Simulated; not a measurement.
## Nb under a change: Nb → Y

The parent structure is Nb in the bcc (W type) structure (space group Im-3m, No. 229; a = 3.271 Å).

Now apply this change: Y takes the place of Nb on all its sites; the structure is relaxed again.

The values are results of plane-wave PAW DFT at the PBEsol level (unnamed code 420 eV), no spin-orbit coupling, earlier PAW set, not measurements. Settings: 16×16×16 k-points, 0.05 eV Fermi–Dirac smearing, for the changed cell.

The density shrinks by 4.109 g/cm³ (8.81 g/cm³ → 4.71 g/cm³) and the lattice parameter a goes up by 0.7025 Å, from 3.271 Å to 3.974 Å. The space group stays Im-3m (No. 229) and the shortest interatomic distance goes up by 0.608 Å (2.833 Å → 3.441 Å). The band gap remains zero.

Whether these cells are dynamically stable was not tested. Yttrium is hcp at room temperature; bcc is its high-temperature form, computed here without thermal motion. All final runs are without spin polarisation.
